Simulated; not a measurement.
# The (11-20) surface of wurtzite GaN in its 1x1 cell (cut with top plane 2 Ga + 2 N, bottom plane 2 Ga + 2 N), outermost plane spacing 1.61 Å in the ideal cut

Calculation: HSE06, at the PBE geometry (plane waves to 420 eV, PAW).

Set-up: 32 atoms, Ga16N16, 11.3 Å thick at the start; mesh 3x3x1; 0.025 eV smearing; dipole correction on; single point; on the structure that PBE left under its start's symmetry; no spin, no spin-orbit, no U.

```
Quantity                                                                                      Value
-------------------------------------------------------------------  ------------------------------
surface energy (mean of both faces)                                                       1.81 J/m²
ionisation potential (bulk valence edge below the top vacuum level)                         6.52 eV
electron affinity (the ionisation potential less the bulk band gap)                         3.58 eV
cost                                                                 around 30 core-minutes (rough)
```
